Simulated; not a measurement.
Ge on the (111) surface of silicon (H on every top atom; a constructed slab, bottom: 1 H on 1 bottom sites), one in a cell of 52 Å², started at the site 'bridge H-H (span 3.9 Å)'

Computed with PBE (plane waves to 420 eV, PAW).

Set-up: 41 atoms, 13.2 Å thick at the start with caps and adatoms under the adsorbate (thin: gaps and levels are the slab's own); mesh 3x3x1; 0.01 eV smearing; dipole correction on; 20 atoms held, the rest relaxed; start symmetry kept, larger cells not searched; spin-polarised, ending with about 0.2 μB a cell; orders that need a larger cell were not tried, no spin-orbit, no U, no dispersion correction. At the end it is bonded to 3 Si. In PBE it is, or lies within 0.03 eV of, the lowest of the starts that converged.

```yaml
adsorption_energy_against_an_atom_of_germanium: 2.64 eV
gap_of_the_slab_on_its_k_mesh: 0.20 eV
highest_filled_level_below_the_top_vacuum_level: 3.97 eV
change_of_the_step_from_the_bottom_to_the_top_vacuum_level_against_the_clean_slab: -0.16 eV
energy_released_by_relaxation: 0.45 eV
height of the binding atom over the mean of the host atoms within 0.3 Å of the top one: 0.196 Å
magnetic_moment_of_the_cell: 0.22 μB
nearest_host_atoms_of_the_binding_atom: H at 2.19 Å, H at 2.19 Å, Si at 2.55 Å
largest_move_of_a_host_atom: 0.29 Å
caution: the clean host was not checked against rearrangement in a larger or rattled cell
cost: roughly 12 core-minutes
```

A negative adsorption energy means that the adsorbate is more stable on the surface than in its reference.
